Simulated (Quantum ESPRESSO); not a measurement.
A series of runs on InAs (F-43m, 2 atoms in the cell)

```xyz
2
Lattice="0.0000 2.9836 2.9836 2.9836 0.0000 2.9836 2.9836 2.9836 0.0000" Properties=species:S:1:pos:R:3 pbc="T T T"
In     4.4754     4.4754     4.4754
As     0.0000     0.0000     0.0000
```

Base run A: PBE, SSSP 1.1.2 efficiency (PBE) pseudopotentials (Quantum ESPRESSO), self-consistent single point.

Its settings: ecutwfc = 55 Ry; ecutrho = 440 Ry; occupations = smearing; smearing = fd; degauss = 0.0099958 Ry; potentials = {In: In.pbe-dn-rrkjus_psl.0.2.2.UPF, As: As.pbe-n-rrkjus_psl.0.2.UPF}; K_POINTS = automatic 10 10 10 0 0 0; conv_thr = 1e-10 Ry.

The starting cell comes from a database of computed structures (which also holds hypothetical and non-ambient phases and stackings), without a prior relaxation at this level. Its lattice was rescaled by a random factor within 2.5 % of one. In the base run, with a pressure of about 7 GPa the cell is away from its equilibrium volume at this level. The run gives no clean gap (levels at the Fermi energy touch, overlap or are partly filled at this smearing), which alone does not show that the compound is a metal.

Run A gave: pressure (GPa) 6.95; valence electrons 18.

Runs (In.upf and As.upf are PseudoDojo fully relativistic norm-conserving pseudopotentials made for PBE):
- B: ecutwfc: 55 Ry → 85 Ry; ecutrho: 440 Ry → default; pseudopotentials: {In: In.pbe-dn-rrkjus_psl.0.2.2.UPF, As: As.pbe-n-rrkjus_psl.0.2.UPF} → {In: In.upf, As: As.upf}; noncolin: default → true; lspinorb: default → true [PBE, spin-orbit coupling]
- C: ecutwfc: 55 Ry → 85 Ry; ecutrho: 440 Ry → default; pseudopotentials: {In: In.pbe-dn-rrkjus_psl.0.2.2.UPF, As: As.pbe-n-rrkjus_psl.0.2.UPF} → {In: In.upf, As: As.upf}
- D: ecutwfc: 55 Ry → 85 Ry; ecutrho: 440 Ry → default; pseudopotentials: {In: In.pbe-dn-rrkjus_psl.0.2.2.UPF, As: As.pbe-n-rrkjus_psl.0.2.UPF} → {In: In.upf, As: As.upf}; noncolin: default → true; lspinorb: default → true; input_dft: default → pz [LDA (PZ) on the PBE pseudopotentials, so not a fully consistent LDA run; spin-orbit coupling]

**Question.** What does run D change against A?

**Answer.** The pressure goes from 6.95 to 1.67 GPa.

**Question.** What does run C change against A?

**Answer.** The pressure goes from 6.95 to 6.80 GPa.

```
run  pressure (GPa)  valence electrons
---  --------------  -----------------
A              6.95                 18
B              6.89                 28
C              6.80                 28
D              1.67                 28
```
